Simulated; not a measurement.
**MoSe₂ at 1050 K**

System: MoSe2 (2H layers), cell Mo32Se64, with the crystal as the starting point [in the run: it stayed crystalline; mean temperature 1117 K (target 1050 K); density 6.80 g/cm³, volume +2 % from the start crystal's; under uneven stress (diagonal components 0.9 GPa apart)].

Computed with PBE + D3(BJ), large-core Se (plane waves, PAW).

- number of atoms = 96
- time step = 3.0 fs; target pressure 0 GPa
- sampled time = 1.9 ps (NVE); in preparation the cell's angles were held
- plane-wave cutoff = 420 eV
- k-points = Γ only
- Fermi-Dirac width = 0.090 eV
- spin = not polarised; no spin-orbit coupling

- mean temperature: 1117 ± 2 K
- mean pressure: 0.17 ± 0.02 GPa
- volume per atom: 20.7 Å³
- density: 6.80 g/cm³
- first peak of g(Mo-Mo): 3.30 Å, height 7.5
- first peak of g(Mo-Se): 2.53 Å, height 9.0
- first minimum of g(Mo-Se): near 3.3 Å (within a stretch where g is nil)
- first peak of g(Se-Se): 3.31 Å, height 3.8
- coordination of Mo (bonds up to Mo-Se 3.34 Å): 6.00 (6-fold 100 %)
- coordination of Se (bonds up to Mo-Se 3.34 Å): 3.00 (3-fold 100 %)
- Mo-Se-Mo angle: mean 81°, spread 5°, most frequent near 80°
- Se-Mo-Se angle: mean 103°, spread 27°, most frequent near 82°
- state: no diffusion is seen within 1.9 ps, and the crystal keeps its order
- mean vibrational (phonon) frequency: 5.7 THz
- list of vibrational (phonon) peaks (above a quarter of the tallest; of peaks within two resolution widths the taller alone): 3.4, 5.8, 8.2 THz (resolution 1.0 THz)
- Kohn-Sham gap at the supercell's Γ point, along the run: mean 0.63 eV, spread 0.07, from 0.42 to 0.80 eV

Preparation at the same level, by Langevin dynamics: warm 0.12 ps, from 2100 K down to 1050 K; settle 0.62 ps at 1050 K, volume free; hold 0.18 ps at 1050 K. A crystal that survives a few picoseconds in a small periodic cell needn't be the stable phase at this temperature. On the run's last frame a denser k-mesh moved the forces by 0.040 eV/Å rms, the static pressure by -0.33 GPa and the free energy by -15 meV/atom, which is about how far such values are converged. Warnings of the run: datasets by core, stress scf threshold loose, symmetry auto disabled.

Averages come from a short run of a small periodic cell.
